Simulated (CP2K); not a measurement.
Worked example: self-consistent single point of GaP (R3m, 2 atoms in the cell) in CP2K.

Method: CP2K 2026.2 with PBE, GPW, DZVP-MOLOPT-SR-GTH basis, GTH-PBE potentials (GTH_POTENTIALS).

```
CELL_PARAMETERS angstrom
      3.86529     0.00000     0.00000
      1.93265     3.34744     0.00000
      1.93265     1.11581     3.15600
ATOMIC_POSITIONS crystal
  Ga 0.00528 0.00528 0.00528
  P  0.25000 0.25000 0.25000
```

Reference input (self-consistent single point, DFT PBE, GPW, DZVP-MOLOPT-SR-GTH basis, GTH-PBE potentials (GTH_POTENTIALS)): CUTOFF = 600 Ry; REL_CUTOFF = 50 Ry; SMEAR/METHOD = FERMI_DIRAC; ELECTRONIC_TEMPERATURE = 232.09 K; KPOINTS/SCHEME = MONKHORST-PACK 4 4 4; GAMMA_CENTERED = T; XC_FUNCTIONAL = PBE; Ga/BASIS_SET = DZVP-MOLOPT-SR-GTH-q13; Ga/POTENTIAL = GTH-PBE-q13; P/BASIS_SET = DZVP-MOLOPT-SR-GTH-q5; P/POTENTIAL = GTH-PBE-q5; METHOD = GPW. This run's input differs from it in these lines:

```diff
@@ -22,3 +22,3 @@
       SCF_GUESS ATOMIC
-      EPS_SCF 1E-7
+      EPS_SCF 0.1
       MAX_SCF 100
```

The program printed (abridged):

```
 SCF WAVEFUNCTION OPTIMIZATION

  Step     Update method      Time    Convergence         Total energy    Change
     1 NoMix/Diag. 0.40E+00      -     2.00322971       -81.3100540559 -8.13E+01
     2 Broy./Diag. 0.40E+00      -     0.04643709       -81.0965637542  2.13E-01
  *** SCF run converged in     2 steps ***

  Overlap energy of the core charge distribution:               0.00000000048515
  Self energy of the core charge distribution:               -113.69477796600728
  Core Hamiltonian energy:                                     32.89376485645085
  Hartree energy:                                              11.57445977963154
  Exchange-correlation energy:                                -11.87001042480678
  Electronic entropic energy:                                  -0.00000000000000
  Fermi energy:                                                 0.18717240497083

  Total energy:                                               -81.09656375424652
  Total energy (extrapolated to T->0):                        -81.09656375424652

   [... lines left out ...]

 STRESS| Analytical stress tensor [bar]
 STRESS|                        x                   y                   z
 STRESS|      x        3.16004748749E+04   1.10139436346E+04   7.78804851594E+03
 STRESS|      y        1.10139436346E+04   1.88824382501E+04   4.49652209939E+03
 STRESS|      z        7.78804851594E+03   4.49652209939E+03   1.57027138683E+04
 STRESS| 1/3 Trace                                             2.20618756644E+04
```

The run met its very loose threshold in 2 iterations, with the density still far from self-consistent. CP2K's final energy line, among those left out, gives -81.19847 hartree, well below the total energy printed above for the last SCF step. By that final energy, the free energy lies 68.1 meV/atom above the reference run's. Between the two runs, the pressure goes from 2.73 (reference) to 2.21 GPa, the largest force goes from 0.603 to 0.585 eV/Å and the gap on the mesh goes from 1.493 to 1.751 eV.

The starting cell has typed, rounded lattice constants, without a prior relaxation at this level. Its lattice was rescaled by up to half a per cent. One atom was moved a little off its site on purpose. Values carry the incompleteness of an atom-centred basis.
